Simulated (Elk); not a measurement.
**How far to go with the basis cutoff: Sr (P-3m1, 2 atoms in the cell)**

```
Sr
1.0
    4.28830     0.00000     0.00000
   -2.14415     3.71377     0.00000
    0.00000     0.00000     7.02343
Sr
2
Direct
  0.33333   0.66667   0.25712
  0.66667   0.33333   0.75000
```

Method of the run: LDA (PW92), all-electron FP-LAPW, Elk's shipped species files, APW+lo basis with extra local orbitals run with Elk 10.2.4.

Base settings: rgkmax = 8; swidth = 0.00367493 Ha; ngridk = 3 3 2; tforce = true; gmaxvr = 18 1/bohr; lmaxapw = 10; lmaxo = 8; nxlo = 2; lorbcnd = true; lradstp = 2.

The second cell is the first with its lattice scaled by 0.98.

The mesh stays at the base's, so the ladder's end is converged at best in this setting alone.

Only quantities that move along the ladder and can be compared are tabulated.

The starting cell comes from a database of computed structures (which also holds hypothetical and non-ambient phases and stackings), without a prior relaxation at this level. Its lattice was rescaled by up to half a per cent. One atom was moved a little off its site on purpose. Values depend on the basis (sphere radii, cutoffs, local orbitals), which need not be converged. Without a gap this mesh is coarse (it stands for a supercell whose shortest vector is 13 Å).

| rgkmax | free energy less the last step's (meV/atom) | energy of the compressed cell less the first (meV/atom) |
|---|---|---|
| 4.73 | 2200.29 | -2.11 |
| 5.06 | 1482.08 | -10.54 |
| 5.37 | 941.38 | -43.42 |
| 5.66 | 605.88 | -3.92 |
| 5.93 | 432.61 | -50.66 |
| 6.2 | 277.48 | -18.70 |
| 6.69 | 126.58 | -24.44 |
| 7.16 | 56.00 | -21.24 |
| 7.59 | 27.16 | -23.23 |
| 8 | 14.00 | -23.92 |
| 8.76 | 3.16 | -23.13 |
| 9.8 | 0.26 | -23.16 |
| 10.58 | 0.00 | -23.18 |

Coarsest rgkmax that holds the energy of the compressed cell less the first within 0.5 meV/atom of the last step, with all finer ones: 8.76; the step before is off by 0.74 meV/atom.

Coarsest rgkmax that holds the free energy within 5 meV/atom of the last step, with all finer ones: 8.76; the step before is off by 14 meV/atom.

The energy difference between the two cells stays within 1 meV/atom of the last step's from 7.59 on, the total only from 9.8 on: much of the error is common to both cells and cancels.
